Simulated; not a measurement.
Worked example: self-consistent single point of TlI (P4mm, 2 atoms in the cell) in the unnamed code.

Method: LDA (PW92), default PAW files made with PBE (plane waves; the unnamed code).

The change in words: 1 x 1 x 1 supercell, one Tl atom moved by 0.02 angstrom along z; scf.occupations.method: fixed → fermi_dirac; scf.occupations.width: default → 0.05 eV. Reference geometry:
```
CELL_PARAMETERS angstrom
      4.25940     0.00000     0.00000
      0.00000     4.25940     0.00000
      0.00000     0.00000     4.25940
ATOMIC_POSITIONS crystal
  Tl 0.00000 0.00000 0.00000
  I  0.50000 0.50000 0.50000
```

Reference input (self-consistent single point, DFT, LDA (PW92), plane waves, default PAW files made with PBE): basis.ecutwfc = 420 eV; kpoints.mp_grid.grid = 6 6 6; hamiltonian.xc = lda; hamiltonian.pseudopotentials = {kind: paw} (the program's default PAW files); scf.occupations.method = fixed. This run's input differs from it in these lines:

Unnamed-code input:
```diff
@@ -6,3 +6,3 @@
   atoms:
-    - { symbol: Tl, position: [0.00000000, 0.00000000, 0.00000000] }
+    - { symbol: Tl, position: [0.00000000, 0.00000000, 0.00469500] }
     - { symbol: I, position: [0.50000000, 0.50000000, 0.50000000] }
@@ -16,3 +16,3 @@
 scf:
-  occupations: { method: fixed }
+  occupations: { method: fermi_dirac, width: 0.05 eV }
 output:
```

Log, with long lists cut:

```
SCF iter   1: F=—  HF=-18503.420801 eV  |F-HF|=—  |Δ(HF+E_count)|=         —  Δρ=4.00e-3  dr2=1.10e-2  ethr=1.77e-3  ⟨swp⟩=7.1  Hψ=4021  notcnv=0
all-band conjugate gradients solve this SCF's bands
preconditioner: auto → Resta (q_TF=auto, 2.330 Å⁻¹)
SCF iter   2: F=—  HF=-18503.416031 eV  |F-HF|=—  |Δ(HF+E_count)|=   4.77e-3  Δρ=2.06e-3  dr2=2.63e-3  ethr=3.66e-5  ⟨swp⟩=2.0  Hψ=1510  notcnv=0
SCF iter   3: F=—  HF=-18503.415403 eV  |F-HF|=—  |Δ(HF+E_count)|=   6.28e-4  Δρ=3.79e-4  dr2=1.12e-4  ethr=8.78e-6  ⟨swp⟩=2.2  Hψ=1192  notcnv=0
SCF iter   4: F=—  HF=-18503.415360 eV  |F-HF|=—  |Δ(HF+E_count)|=   4.30e-5  Δρ=1.23e-4  dr2=1.81e-5  ethr=3.73e-7  ⟨swp⟩=2.0  Hψ=1360  notcnv=0
SCF iter   5: F=—  HF=-18503.415353 eV  |F-HF|=—  |Δ(HF+E_count)|=   7.09e-6  Δρ=2.48e-5  dr2=4.25e-7  ethr=6.03e-8  ⟨swp⟩=2.2  Hψ=960  notcnv=0
SCF iter   6: F=-18503.415353 eV  HF=-18503.415353 eV  |F-HF|=2.18e-9  |Δ(HF+E_count)|=   1.45e-7  Δρ=6.05e-6  dr2=2.87e-8  ethr=3.33e-10  ⟨swp⟩=7.3  Hψ=3597  notcnv=0
SCF 1 converged in 6 iterations: F = -18503.415353 eV  dr2 = 2.87e-8
Free energy (F): -18503.415353 eV
Internal energy: -18503.415353 eV  (E = F + TS)
E sigma→0 (E₀):  -18503.415353 eV
Fermi energy:    6.174406 eV
--- Forces (eV/Å), atoms counted from 1 ---
  atom   1  Tl     0.00000000     0.00000000     0.00400120
  atom   2  I     -0.00000000     0.00000000    -0.00401181
--- Stress (GPa, compression-positive) ---
       -2.762112       0.000000      -0.000000
        0.000000      -2.762112       0.000000
       -0.000000       0.000000      -2.760909
  P = ⅓ Tr σ = -2.7617 GPa (-27.617 kbar)
  The stress holds the Pulay correction. Without it, at fixed plane waves, as pw.x and ABINIT print it: P = -2.7888 GPa
```

The run converged in 6 iterations. Against the reference run the free energy is nearly the same (within 1 meV/atom), the pressure stays at -2.76 GPa, the largest force goes from 0.000 to 0.004 eV/Å and the gap on the mesh stays at 1.607 eV.

The starting cell comes from a database of computed structures (which also holds hypothetical and non-ambient phases and stackings), without a prior relaxation at this level. Its lattice was rescaled by up to half a per cent. For this run, on top of that: 1 x 1 x 1 supercell, one Tl atom moved by 0.02 angstrom along z. Spin-orbit coupling is off. The unnamed code's pressure includes its estimate of the finite-basis (Pulay) stress.
